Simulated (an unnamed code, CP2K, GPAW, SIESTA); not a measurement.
Code comparison for Bi (P-1, 2 atoms in the cell)

Self-consistent single point, at a second geometry (atoms moved at random). First geometry:

```yaml
crystal:
  lattice:
    - [4.22706, -2.30844, 0.00000]
    - [4.22706, 2.30844, 0.00000]
    - [2.96639, 0.00000, 3.79440]
  atoms:
    - { symbol: Bi, position: [0.23400, 0.23400, 0.23400] }
    - { symbol: Bi, position: [0.76600, 0.76600, 0.76600] }
```

Second geometry:
```
CELL_PARAMETERS angstrom
      4.22706    -2.30844     0.00000
      4.22706     2.30844     0.00000
      2.96639     0.00000     3.79440
ATOMIC_POSITIONS crystal
  Bi 0.24089 0.23659 0.23092
  Bi 0.75911 0.76341 0.76908
```

Shared settings, as the unnamed code writes them: kpoints.mp_grid.grid = 9 9 9; scf.occupations.method = gaussian; scf.occupations.width = 0.02 Ry. Potentials and cutoffs stand in the table.

| code | model | ΔF from the first geometry (meV/atom) | pressure (GPa) | largest force (eV/Å) | cutoff |
|---|---|---|---|---|---|
| CP2K | PBE, GPW, TZVP-MOLOPT-SR-GTH basis, GTH-PBE potentials (GTH_POTENTIALS) | 4.6 | -0.65 | 0.237 | grid 400 Ry |
| SIESTA | GGA PBE, numerical atomic orbitals DZP, PseudoDojo PBE standard norm-conserving potentials (rewritten from UPF to PSML) | -0.9 | -0.42 | 0.083 | grid 350 Ry |
| unnamed code | PBE, default PAW files | 3.6 | -0.79 | 0.194 | 30.9 Ry |
| GPAW | PBE, GPAW PAW datasets PBE (gpaw-data 1.0.1) | 3.7 | -0.85 | 0.201 | 600 eV |

On the unnamed code's run: spin-orbit coupling is off.

The spread over the programs that give each value: ΔF from the first geometry within 5.5 meV/atom; pressure within 0.43 GPa; largest force within 0.154 eV/Å.

CP2K and SIESTA use small atom-centred bases, whose incompleteness enters pressures, forces and empty levels differently from a plane-wave cutoff. The unnamed code's pressure is given at a fixed set of plane waves, as the other plane-wave codes print theirs. In the force vectors, SIESTA (by 0.173) lies more than 0.08 eV/Å from the median of the plane-wave programs.

The starting cell has typed, rounded lattice constants, without a prior relaxation at this level. Its lattice was rescaled by a random factor within 2.5 % of one. For this run, on top of that: atoms moved at random.

Left out of this page: Elk (not drawn, or without a comparable value).

Keys are those of the unnamed code.
